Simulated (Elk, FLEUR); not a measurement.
# One structure in several programs: Sm₂O (I4_1/amd, 6 atoms in the cell)

Self-consistent single point.

```
CELL_PARAMETERS angstrom
     -2.40676     2.40676     5.36563
      2.40676    -2.40676     5.36563
      2.40676     2.40676    -5.36563
ATOMIC_POSITIONS crystal
  Sm 0.73469 0.73469 0.00000
  Sm 0.48469 0.98469 0.50000
  Sm 0.01531 0.51531 0.50000
  Sm 0.26531 0.26531 0.00000
  O  0.50000 0.50000 0.00000
  O  0.25000 0.75000 0.50000
```
Moments meant for the start (each program seeds them in its own way; μB, in the order of the atoms Sm Sm Sm Sm O O): 5.0 5.0 5.0 5.0 0.0 0.0.

All programs got the same cell, k-point mesh and kind of occupations, and the same starting moments (in Elk's words: spinpol = true; swidth = 0.00734986 Ha); potentials, basis and cutoffs are each program's usual ones.

```json
[
 {"code": "Elk", "model": "PBEsol, all-electron FP-LAPW, Elk's shipped species files, APW+lo basis with extra local orbitals", "size of the net moment (μB/atom)": "4.40", "cutoff": "rgkmax 7.5"},
 {"code": "FLEUR", "model": "PBEsol, all-electron FLAPW (FLEUR), scalar-relativistic valence", "size of the net moment (μB/atom)": "4.28", "cutoff": "Kmax 3.9 1/bohr"}
]
```

The spread over the programs that give each value: size of the net moment within 0.12 μB/atom.

The starting cell comes from a database of computed structures (which also holds hypothetical and non-ambient phases and stackings), without a prior relaxation at this level. Its lattice was rescaled by a random factor within 2.5 % of one. On Elk's run: Spin-orbit coupling is off. The magnetic order is the one reached from the typed start; others were not searched systematically. With U or open f shells several self-consistent states can exist. The f electrons are in the valence without U or exact exchange, which can misplace them near the Fermi level. Spin-orbit terms, which matter for f shells, are left out. Values depend on the basis (sphere radii, cutoffs, local orbitals), which need not be converged.

**Question.** Why do the programs differ, and what cannot be compared?

**Answer.** Differences of this kind can come from the potentials, where these differ, and from what each basis and cutoff leave unconverged. The zero of total energies and Fermi levels follows the potentials and each program's conventions, so they are not compared here. Elk and FLEUR treat all electrons, but the usual bases taken here (sphere radii, linearisation, local orbitals, empty states) were not tested for convergence, so the values are no reference for the others. Site moments depend on each program's spheres or projections; the total moment of the cell does not.

Left out of this page: unnamed code (with a known weakness of the program); Quantum ESPRESSO (stopped by limits of time or memory).
